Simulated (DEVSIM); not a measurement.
System: Cr/Ta2O5/SiO2/n-Si capacitor, at 300 K.

```tsv
layer (left to right)	material	thickness (nm)	Nd (cm⁻³)
1	Ta2O5	25.0	-
2	SiO2	1.30	-
3	Si	960	3.6e17
```

Metal gate on the left, work function 4.5 eV. Fixed charge at the semiconductor interface -4e10 cm⁻² (in units of +e); no interface traps.

The device is made up for the run: typed textbook-type constants, with dimensions and the other settings drawn at random. Values at 300 K.

| parameter | Ta2O5 | SiO2 | Si |
|---|---|---|---|
| gap (eV) | 4.4 | 9 | 1.124 |
| affinity (eV) | 3.3 | 0.9 | 4.05 |
| permittivity | 24 | 3.9 | 11.7 |
| Nc (cm⁻³) | - | - | 2.86e19 |
| Nv (cm⁻³) | - | - | 3.1e19 |

DEVSIM, 1D Poisson equation in equilibrium, Boltzmann statistics, complete ionisation; no quantum confinement or tunnelling. Metal contacts follow the ideal Schottky-Mott rule: no Fermi-level pinning, no interface dipoles.

The fixed charge was swept, all else fixed.

| fixed charge (cm^-2) | threshold voltage (band bending 2φF) (V) | flat-band voltage (V) |
|---|---|---|
| -2.08e12 | -0.55 | 0.85 |
| -1.06e12 | -0.80 | 0.60 |
| -4e10 | -1.06 | 0.35 |
| 9.8e11 | -1.31 | 0.09 |
| 2e12 | -1.56 | -0.16 |

From the first row to the last the threshold voltage (band bending 2φF) goes from -0.55 to -1.56. From the first row to the last the flat-band voltage goes from 0.85 to -0.16.
